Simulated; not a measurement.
## Response to strain in Be

The parent structure is Be in the hcp (Mg type) structure (space group P6_3/mmc, No. 194; relaxed with 0.1 eV smearing).

```
CELL_PARAMETERS angstrom
      2.26169     0.00000     0.00000
     -1.13084     1.95868     0.00000
      0.00000     0.00000     3.56916
ATOMIC_POSITIONS crystal
  Be 0.33333 0.66667 0.75000
  Be 0.66667 0.33333 0.25000
```

Cartesian axes are those of the cell as printed.

Strains are applied to the cell and any free atomic positions relax; under biaxial strain the out-of-plane vector relaxes too.

Calculations: DFT with r2SCAN, PAW potentials and a 500 eV plane-wave cutoff, no spin-orbit coupling.

Notes on the quantities. energy relative to the base: free energy F; pressure: mean of the normal stresses, compression positive.

| case | space group | energy relative to the base | pressure |
|---|---|---|---|
| base | P6_3/mmc (No. 194) | 0 meV/atom | 0.0 GPa |
| biaxial strain −0.51 %, plane normal [001], relaxed out of plane | P6_3/mmc (No. 194) | – | 1.2 GPa |
| biaxial strain +2.38 %, plane normal [001], relaxed out of plane | P6_3/mmc (No. 194) | – | -5.1 GPa |
| isotropic strain −5.21 % | P6_3/mmc (No. 194) | +85 meV/atom | 26.1 GPa |
| isotropic strain +2.77 % | P6_3/mmc (No. 194) | +20 meV/atom | -8.9 GPa |
| uniaxial strain ε_yy = −1.75 % | Cmcm (No. 63) | +2.6 meV/atom | 2.2 GPa |
| uniaxial strain ε_zz = −0.83 % | P6_3/mmc (No. 194) | (withheld) | (withheld) |
| tensor shear ε_xy = −0.44 % | P2_1/m (No. 11) | +0.3 meV/atom | 0.0 GPa |
| tensor shear ε_yz = +0.68 % | C2/m (No. 12) | +0.8 meV/atom | 0.0 GPa |
| tensor shear ε_xy = −0.46 % | P2_1/m (No. 11) | +0.3 meV/atom | 0.0 GPa |

**Question.** Complete the table.

**Answer.** 
- uniaxial strain ε_zz = −0.83 %, energy relative to the base: +0.7 meV/atom
- uniaxial strain ε_zz = −0.83 %, pressure: 1.1 GPa

Whether these cells are dynamically stable was not tested.
